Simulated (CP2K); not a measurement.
**Short convergence ladders for CoSi₂ (I4mm, 3 atoms in the cell)**

```yaml
crystal:
  lattice:
    - [3.77872, 0.00000, 0.00000]
    - [1.88936, 3.27247, 0.00000]
    - [1.88936, 1.09082, 3.08531]
  atoms:
    - { symbol: Co, position: [0.00936, 0.00936, 0.99064] }
    - { symbol: Si, position: [0.25000, 0.25000, 0.25000] }
    - { symbol: Si, position: [0.75000, 0.75000, 0.75000] }
```

Base method: PBEsol, GPW, DZVP-MOLOPT-SR-GTH basis, GTH-PBE potentials (GTH_POTENTIALS) in CP2K.

Base settings: CUTOFF = 600 Ry; REL_CUTOFF = 50 Ry; SMEAR/METHOD = FERMI_DIRAC; ELECTRONIC_TEMPERATURE = 1160.45 K; KPOINTS/SCHEME = MONKHORST-PACK 4 4 4; GAMMA_CENTERED = T; XC_FUNCTIONAL = PBE:PBESOL; Co/BASIS_SET = DZVP-MOLOPT-SR-GTH; Co/POTENTIAL = GTH-PBE-q17; Si/BASIS_SET = DZVP-MOLOPT-SR-GTH.

Core times come from one kind of shared machine, to one figure; runs under 30 s give none.

**The cutoff of the density grid**

The second cell is the first with its lattice scaled by 0.98.

The mesh stays at the base's, so the ladder's end is converged at best in this setting alone.

Only quantities that move along the ladder and can be compared are tabulated.

| CUTOFF | free energy less the last step's (meV/atom) | energy of the compressed cell less the first (meV/atom) | pressure (GPa) | largest difference of a force vector from the last step's (eV/Å) | core time / last (rough) |
|---|---|---|---|---|---|
| 330 Ry | -0.21 | 19.20 | -1.71 | 0.083 | 0.9 |
| 420 Ry | 0.99 | 18.00 | -2.07 | 0.029 | 0.9 |
| 540 Ry | 0.07 | 18.20 | -2.03 | 0.002 | 0.9 |
| 600 Ry | -0.02 | 18.22 | -2.01 | 0.005 | 1.0 |
| 1440 Ry | 0.00 | 18.22 | -2.01 | 0.000 | 1 |

Coarsest CUTOFF that holds the free energy within 0.5 meV/atom of the last step, with all finer ones: 540 Ry; the step before is off by 0.99 meV/atom.

Coarsest CUTOFF that holds the forces within 0.02 eV/Å of the last step, with all finer ones: 540 Ry; the step before is off by 0.029 eV/Å.

Coarsest CUTOFF that holds the energy of the compressed cell less the first within 0.2 meV/atom of the last step, with all finer ones: 540 Ry; the step before is off by 0.22 meV/atom.

**The setting rel cutoff**

The second cell is the first with its lattice scaled by 0.98.

The mesh stays at the base's, so the ladder's end is converged at best in this setting alone.

Only quantities that move along the ladder and can be compared are tabulated.

```tsv
REL_CUTOFF	free energy less the last step's (meV/atom)	energy of the compressed cell less the first (meV/atom)	core time / last (rough)
20 Ry	1.02	17.61	–
30 Ry	0.11	18.10	0.3
50 Ry	0.00	18.22	0.6
80 Ry	0.00	18.22	0.7
100 Ry	0.00	18.22	1
```

Coarsest REL_CUTOFF that holds the energy of the compressed cell less the first within 0.5 meV/atom of the last step, with all finer ones: 30 Ry, at about 0.3 of the last step's time; the step before is off by 0.61 meV/atom.

Coarsest REL_CUTOFF that holds the free energy within 0.5 meV/atom of the last step, with all finer ones: 30 Ry, at about 0.3 of the last step's time; the step before is off by 1.0 meV/atom.

At 20 Ry the total is off by 1.02 meV/atom and the energy difference between the two cells by 0.61 meV/atom: less than half of the error cancels between the cells.

On the base run: the starting cell has typed, rounded lattice constants, without a prior relaxation at this level. Its lattice was rescaled by up to half a per cent. One atom was moved a little off its site on purpose. Spin polarisation is off. Values carry the incompleteness of an atom-centred basis. The potentials were made for another functional than the one used. Without a gap this mesh is coarse (it stands for a supercell whose shortest vector is 15 Å).

Left out of this page: 3 runs of the series unsound by tests on forces, stress, charge or solver warnings.
